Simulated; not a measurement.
Partial pair distribution functions of a relaxed model of amorphous La$_{12}$Al$_{12}$O$_{36}$, broadened by 0.06 Å; density 5.08 g/cm³. Computed with PBE, scalar-relativistic without spin-orbit coupling (plane waves to 420 eV, PAW).

The cell was made by melting and quenching with the CHGNet potential and then relaxed with DFT. O atoms were pushed apart under 1.9 Å during the dynamics, to hinder bonds among them. The hot cell started wider than the set density and was brought back towards it in steps. It is the lowest in DFT energy of 2 quenches. It is a model cell: composition and starting density were chosen by hand, and all elements were melted together. No dispersion term was used. A short ab initio anneal came between quench and relaxation. Its density started from a set value of 5.46 and ended at 5.08 g/cm³. The quench (nominally 410 K/ps over its main leg) was far faster than any real one, so the model tends to hold more defects than a real film. Values belong to this one cell and scatter from quench to quench. The volume was free in the relaxation, at fixed shape. Stress components on the final sampling reach 1.7 GPa.

```json
[
 {"r (Å)": "1.50", "g La-O": "0.00", "g Al-O": "0.00", "g La-La": "0.00", "g Al-Al": "0.00"},
 {"r (Å)": "1.60", "g La-O": "0.00", "g Al-O": "0.25", "g La-La": "0.00", "g Al-Al": "0.00"},
 {"r (Å)": "1.70", "g La-O": "0.00", "g Al-O": "5.38", "g La-La": "0.00", "g Al-Al": "0.00"},
 {"r (Å)": "1.80", "g La-O": "0.00", "g Al-O": "12.04", "g La-La": "0.00", "g Al-Al": "0.00"},
 {"r (Å)": "1.90", "g La-O": "0.00", "g Al-O": "5.15", "g La-La": "0.00", "g Al-Al": "0.00"},
 {"r (Å)": "2.00", "g La-O": "0.00", "g Al-O": "0.85", "g La-La": "0.00", "g Al-Al": "0.00"},
 {"r (Å)": "2.10", "g La-O": "0.06", "g Al-O": "0.19", "g La-La": "0.00", "g Al-Al": "0.00"},
 {"r (Å)": "2.20", "g La-O": "0.90", "g Al-O": "0.17", "g La-La": "0.00", "g Al-Al": "0.00"},
 {"r (Å)": "2.30", "g La-O": "2.87", "g Al-O": "0.01", "g La-La": "0.00", "g Al-Al": "0.00"},
 {"r (Å)": "2.40", "g La-O": "3.73", "g Al-O": "0.00", "g La-La": "0.00", "g Al-Al": "0.00"},
 {"r (Å)": "2.50", "g La-O": "4.33", "g Al-O": "0.06", "g La-La": "0.00", "g Al-Al": "0.00"},
 {"r (Å)": "2.60", "g La-O": "3.26", "g Al-O": "0.15", "g La-La": "0.00", "g Al-Al": "0.00"},
 {"r (Å)": "2.70", "g La-O": "1.90", "g Al-O": "0.04", "g La-La": "0.00", "g Al-Al": "0.29"},
 {"r (Å)": "2.80", "g La-O": "0.99", "g Al-O": "0.16", "g La-La": "0.00", "g Al-Al": "1.44"},
 {"r (Å)": "2.90", "g La-O": "0.85", "g Al-O": "0.27", "g La-La": "0.00", "g Al-Al": "1.56"},
 {"r (Å)": "3.00", "g La-O": "0.82", "g Al-O": "0.11", "g La-La": "0.00", "g Al-Al": "2.58"},
 {"r (Å)": "3.10", "g La-O": "1.02", "g Al-O": "0.12", "g La-La": "0.00", "g Al-Al": "3.98"},
 {"r (Å)": "3.20", "g La-O": "0.70", "g Al-O": "0.47", "g La-La": "0.00", "g Al-Al": "2.89"},
 {"r (Å)": "3.30", "g La-O": "0.48", "g Al-O": "0.70", "g La-La": "0.00", "g Al-Al": "0.83"},
 {"r (Å)": "3.40", "g La-O": "0.53", "g Al-O": "0.75", "g La-La": "0.01", "g Al-Al": "0.52"},
 {"r (Å)": "3.50", "g La-O": "0.32", "g Al-O": "1.42", "g La-La": "0.39", "g Al-Al": "1.00"},
 {"r (Å)": "3.60", "g La-O": "0.29", "g Al-O": "1.71", "g La-La": "1.58", "g Al-Al": "0.34"},
 {"r (Å)": "3.70", "g La-O": "0.32", "g Al-O": "1.03", "g La-La": "3.36", "g Al-Al": "0.43"},
 {"r (Å)": "3.80", "g La-O": "0.39", "g Al-O": "1.00", "g La-La": "4.40", "g Al-Al": "0.23"},
 {"r (Å)": "3.90", "g La-O": "0.55", "g Al-O": "1.01", "g La-La": "4.31", "g Al-Al": "0.79"},
 {"r (Å)": "4.00", "g La-O": "0.74", "g Al-O": "0.70", "g La-La": "3.35", "g Al-Al": "1.09"},
 {"r (Å)": "4.10", "g La-O": "0.94", "g Al-O": "0.92", "g La-La": "1.58", "g Al-Al": "0.39"},
 {"r (Å)": "4.20", "g La-O": "0.81", "g Al-O": "1.67", "g La-La": "0.81", "g Al-Al": "0.03"},
 {"r (Å)": "4.30", "g La-O": "1.05", "g Al-O": "1.55", "g La-La": "0.66", "g Al-Al": "0.22"},
 {"r (Å)": "4.40", "g La-O": "1.37", "g Al-O": "1.14", "g La-La": "0.42", "g Al-Al": "1.07"},
 {"r (Å)": "4.50", "g La-O": "1.37", "g Al-O": "1.18", "g La-La": "0.52", "g Al-Al": "0.64"},
 {"r (Å)": "4.60", "g La-O": "0.71", "g Al-O": "1.15", "g La-La": "0.70", "g Al-Al": "0.33"},
 {"r (Å)": "4.70", "g La-O": "1.15", "g Al-O": "1.34", "g La-La": "0.18", "g Al-Al": "0.19"}
]
```

Within 3.50 Å each La has 8.50 O neighbours on average.
